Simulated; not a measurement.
**Se: element substitutions**

The reference is Se (space group P3_121, No. 152; made of chains).

```yaml
crystal:
  lattice:
    - [4.03942, 0.00000, 0.00000]
    - [-2.01971, 3.49824, 0.00000]
    - [0.00000, 0.00000, 5.12067]
  atoms:
    - { symbol: Se, position: [0.24866, 0.24866, 0.50000] }
    - { symbol: Se, position: [0.75134, 0.00000, 0.83333] }
    - { symbol: Se, position: [0.00000, 0.75134, 0.16667] }
```

Each row replaces one element on all its sites; cell and atoms are relaxed.

Method: PBEsol, without spin-orbit coupling.

```csv
variant,density,shortest interatomic distance
base,5.44 g/cm³,2.437 Å
Se → As,6.40 g/cm³,2.689 Å
Se → Ge,6.35 g/cm³,2.668 Å
Se → Te,6.62 g/cm³,2.908 Å
```

Stability against distortions was not tested. As relaxed here, Ge is a hypothetical phase, not in the database extracts checked. For As in this form, whether it has been made was not checked. As (to Pm-3m) and Ge (to Pm-3m) changed shape or symmetry markedly on relaxing and may have left the parent's structure type. No dispersion term is included in the PBEsol runs. This is not the structure that As has at room temperature and ambient pressure.
